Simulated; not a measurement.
Worked example: self-consistent single point of Al2Cu (I4/mcm, 6 atoms in the cell) in the unnamed code.

Level of theory: revPBE, PAW files made with PBE (plane waves; the unnamed code).

```
Al2Cu
1.0
   -3.02529     3.02529     2.41379
    3.02529    -3.02529     2.41379
    3.02529     3.02529    -2.41379
Al Cu
4 2
Direct
  0.84139   0.65861   0.50000
  0.15861   0.34139   0.50000
  0.65861   0.15861   0.81722
  0.34139   0.84139   0.18278
  0.25000   0.25000   0.00000
  0.75000   0.75000   0.00000
```

Reference input (self-consistent single point, DFT, PBE, plane waves, PAW files): basis.ecutwfc = 420 eV; kpoints.mp_grid.grid = 7 7 7; hamiltonian.xc = pbe; hamiltonian.pseudopotentials = {kind: paw} (an earlier, softer set of the program's PAW files); scf.occupations.method = cold; scf.occupations.width = 0.136 eV. This run's input differs from it in these lines:

Unnamed-code input:
```diff
@@ -17,3 +17,3 @@
 hamiltonian:
-  xc: pbe
+  xc: revpbe
   pseudopotentials: { paw: { folder: ./paw }, kind: paw }
```

The program printed (abridged):

```
SCF iter   1: F=—  HF=-15424.247202 eV  |F-HF|=—  |Δ(HF+E_count)|=         —  Δρ=3.52e-1  dr2=8.27e1  ethr=3.10e-3  ⟨swp⟩=7.5  Hψ=5948  notcnv=0
all-band conjugate gradients solve this SCF's bands
preconditioner: auto → Kerker (q_TF=auto, 2.481 Å⁻¹)
SCF iter   2: F=—  HF=-15418.503501 eV  |F-HF|=—  |Δ(HF+E_count)|=    5.74e0  S|Δr|=    0.00e0  Δρ=1.07e-1  dr2=9.87e0  ethr=3.10e-3  ⟨swp⟩=2.2  Hψ=2764  notcnv=0  defer=44
   [... lines left out ...]
SCF iter   7: F=—  HF=-15417.170602 eV  |F-HF|=—  |Δ(HF+E_count)|=   1.87e-4  S|Δr|=    0.00e0  Δρ=1.39e-4  dr2=2.08e-5  ethr=1.50e-6  ⟨swp⟩=2.1  Hψ=1744  notcnv=0  defer=42
SCF iter   8: F=—  HF=-15417.170587 eV  |F-HF|=—  |Δ(HF+E_count)|=   1.50e-5  S|Δr|=    0.00e0  Δρ=2.45e-5  dr2=4.30e-7  ethr=4.15e-8  ⟨swp⟩=2.0  Hψ=1971  notcnv=0  defer=42
SCF iter   9: F=-15417.170589 eV  HF=-15417.170589 eV  |F-HF|=1.54e-8  |Δ(HF+E_count)|=   2.53e-6  S|Δr|=    0.00e0  Δρ=6.79e-6  dr2=3.12e-8  ethr=2.00e-10  ⟨swp⟩=9.3  Hψ=5560  notcnv=0
SCF 1 converged in 9 iterations: F = -15417.170589 eV  dr2 = 3.12e-8
Stability not checked (fill_not_monotonic)
Free energy (F): -15417.170589 eV
Internal energy: -15417.179727 eV  (E = F + TS)
E sigma→0 (E₀):  -15417.173635 eV
Entropy (-TS):   0.009138 eV (1.523 meV/atom)
Fermi energy:    10.526677 eV
--- Forces (eV/Å), atoms counted from 1 ---
  atom   1  Al    -0.06009821     0.06009821     0.00000000
  atom   2  Al     0.06009821    -0.06009821     0.00000000
  atom   3  Al    -0.06009821    -0.06009821     0.00000000
  atom   4  Al     0.06009821     0.06009821     0.00000000
  atom   5  Cu     0.00000000     0.00000000     0.00000000
  atom   6  Cu     0.00000000    -0.00000000     0.00000000
--- Stress (GPa, compression-positive) ---
        2.097846       0.000000       0.000000
        0.000000       2.097846      -0.000000
        0.000000       0.000000       5.314417
  P = ⅓ Tr σ = 3.1700 GPa (31.700 kbar)
  The stress holds the Pulay correction. Without it, at fixed plane waves, as pw.x and ABINIT print it: P = 3.1126 GPa
```

The run converged in 9 iterations. Against the reference run the pressure goes from 1.37 to 3.17 GPa and the largest force goes from 0.065 to 0.085 eV/Å.

The starting cell comes from a database of computed structures (which also holds hypothetical and non-ambient phases and stackings), without a prior relaxation at this level. Its lattice was rescaled by a random factor within 2.5 % of one. Spin polarisation is off. With a pressure of about 3 GPa the cell is away from its equilibrium volume at this level. The unnamed code's pressure includes its estimate of the finite-basis (Pulay) stress.
